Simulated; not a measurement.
# A computed series for ZnS: point defects

Base system: a 16-atom supercell of ZnS in the zinc blende structure (space group F-43m, No. 216) at its relaxed geometry.

```yaml
crystal:
  lattice:
    - [0.00000, 5.44344, 5.44344]
    - [5.44344, 0.00000, 5.44344]
    - [5.44344, 5.44344, 0.00000]
  atoms:
    - { symbol: S, position: [0.37500, 0.37500, 0.37500] }
    - { symbol: S, position: [0.37500, 0.37500, 0.87500] }
    - { symbol: S, position: [0.37500, 0.87500, 0.37500] }
    - { symbol: S, position: [0.37500, 0.87500, 0.87500] }
    - { symbol: S, position: [0.87500, 0.37500, 0.37500] }
    - { symbol: S, position: [0.87500, 0.37500, 0.87500] }
    - { symbol: S, position: [0.87500, 0.87500, 0.37500] }
    - { symbol: S, position: [0.87500, 0.87500, 0.87500] }
    - { symbol: Zn, position: [0.00000, 0.00000, 0.00000] }
    - { symbol: Zn, position: [0.00000, 0.00000, 0.50000] }
    - { symbol: Zn, position: [0.00000, 0.50000, 0.00000] }
    - { symbol: Zn, position: [0.00000, 0.50000, 0.50000] }
    - { symbol: Zn, position: [0.50000, 0.00000, 0.00000] }
    - { symbol: Zn, position: [0.50000, 0.00000, 0.50000] }
    - { symbol: Zn, position: [0.50000, 0.50000, 0.00000] }
    - { symbol: Zn, position: [0.50000, 0.50000, 0.50000] }
```

One neutral defect a cell, atoms relaxed at fixed cell.

Computed with plane-wave PAW DFT at the PBE level (unnamed code 420 eV), without spin-orbit coupling.

```tsv
variant	pressure	largest displacement of a host atom from its site in the perfect cell
perfect supercell	0.0 GPa	–
H interstitial (started 2.36 Å from the nearest host atom)	[?]	not resolved (start shaken by 0.02 Å)
Zn vacancy, symmetric start	-0.8 GPa	0.04 Å
S on a Zn site (antisite), symmetric start	2.2 GPa	0.16 Å
```

What belongs in the blank?


- H interstitial (started 2.36 Å from the nearest host atom), pressure: 0.6 GPa

The ZnS host is non-magnetic; other spin states of the defects were not ruled out. The cell is small, so the values are those of an ordered compound at a high defect concentration; dilute-limit values will differ. A case with no gap was solved on a k-mesh chosen for an insulator, which is coarse for it. Defects with a symmetric start kept the site's symmetry and may sit on a saddle; the others started slightly shaken. Seeded moments were not kept for S on a Zn site (antisite).
